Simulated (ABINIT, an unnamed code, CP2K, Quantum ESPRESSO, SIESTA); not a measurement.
## Code comparison for CdF2 (Fm-3m, 3 atoms in the cell)

Relaxation of cell and atoms.

```xyz
3
Lattice="0.0000 2.7208 2.7208 2.7208 0.0000 2.7208 2.7208 2.7208 0.0000" Properties=species:S:1:pos:R:3 pbc="T T T"
Cd     0.0000     0.0000     0.0000
F      1.3604     1.3604     1.3604
F      4.0812     4.0812     4.0812
```

Shared settings, as the unnamed code writes them: kpoints.mp_grid.grid = 7 7 7; scf.occupations.method = fermi_dirac; scf.occupations.width = 0.02 eV. Potentials and cutoffs stand in the table.

```tsv
code	model	final volume (Å³/atom)	gap on the mesh (eV)	cutoff
ABINIT	PBEsol, PAW (JTH v2.0 PBE PAW, files made for PBE)	13.01	2.971	24 Ha
Quantum ESPRESSO	PBEsol, PseudoDojo standard norm-conserving (PBESOL) pseudopotentials	12.99	3.025	105 Ry
unnamed code	PBEsol, PAW files made with PBE	13.01	3.000	420 eV
SIESTA	GGA PBEsol, numerical atomic orbitals DZP, PseudoDojo PBEsol standard norm-conserving potentials (rewritten from UPF to PSML)	12.41	3.231	grid 350 Ry
CP2K	PBEsol, GPW, DZVP-MOLOPT-PBE-GTH basis, GTH-PBE potentials (POTENTIAL_UZH)	13.23	2.846	grid 550 Ry
```

Gaps are read on the mesh.

The spread over the programs that give each value: final volume within 0.82 Å³/atom; gap on the mesh within 0.385 eV.

SIESTA and CP2K use small atom-centred bases, whose incompleteness enters pressures, forces and empty levels differently from a plane-wave cutoff. The programs treat the finite-basis stress differently while the cell relaxes: the unnamed code adds an estimate of it, ABINIT smooths its cutoff (ecutsm).

The starting cell comes from a database of computed structures (which also holds hypothetical and non-ambient phases and stackings), without a prior relaxation at this level. Its lattice was rescaled by a random factor within 2.5 % of one.

Left out of this page: GPAW (not drawn, or without a comparable value).

Keys are those of the unnamed code.
